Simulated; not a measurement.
Take PbI2 in the CdI2 type structure (space group P-3m1, No. 164; a = 4.439 Å, c = 6.741 Å; layered) as the base.

Modification: a free-standing slab of 2 layers (6 atoms, 3 a layer) is cut normal to the stacking axis, with 15 Å of vacuum and the in-plane cell relaxed.

Levels (PAW): PBEsol-D3(BJ) (420 eV, no spin-orbit coupling); r2SCAN (500 eV, no spin-orbit coupling).

The geometry is relaxed with PBEsol-D3(BJ).

| Property | Result |
|---|---|
| PBEsol-D3(BJ) band gap | 2.29 eV |
| PBEsol-D3(BJ) width of the top valence band | 0.54 eV |

With r2SCAN at the same geometry, the band gap increases by 0.506 eV (2.29 eV → 2.79 eV); the width of the top valence band goes up by 0.03 eV (0.54 eV → 0.57 eV).

Single points use the geometry relaxed with PBEsol-D3(BJ). With I and Pb present, leaving out spin-orbit coupling can change the band edges. Stability against distortions was not tested.
